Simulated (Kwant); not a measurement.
Computed with Kwant: Hückel tight-binding model, one pz orbital an atom, one spin, coherent transport at 0 K. Conductance is in e²/h.

System: π system c1ccncc1 between two chain leads. The π system is taken as planar. Atoms are numbered from 0 in the order of the SMILES. Site energies (eV, carbon 0): [0.0, 0.0, 0.0, -1.2, 0.0, 0.0]. Bonds (i, j, β in eV): (0,1,-2.4) (1,2,-2.4) (2,3,-2.4) (3,4,-2.4) (4,5,-2.4) (5,0,-2.4). Leads: chains of hopping −3.6 eV, joined by −0.48 eV to atoms 0 and 2.

Site energies and bond integrals are typed Hückel values.

Sweep values stay those of the base run.

One input was changed, with this effect: transmission at E = 0 4.4e-5 → < 1e-12.

Problem. Which change was it?
(A) contacts moved from atoms [0, 2] to [1, 2]
(B) contacts moved from atoms [0, 2] to [2, 4]
(C) contacts moved from atoms [0, 2] to [1, 5]
(D) contacts moved from atoms [0, 2] to [1, 4]
(E) contacts moved from atoms [0, 2] to [0, 1]

Solution. C, contacts moved from atoms [0, 2] to [1, 5]
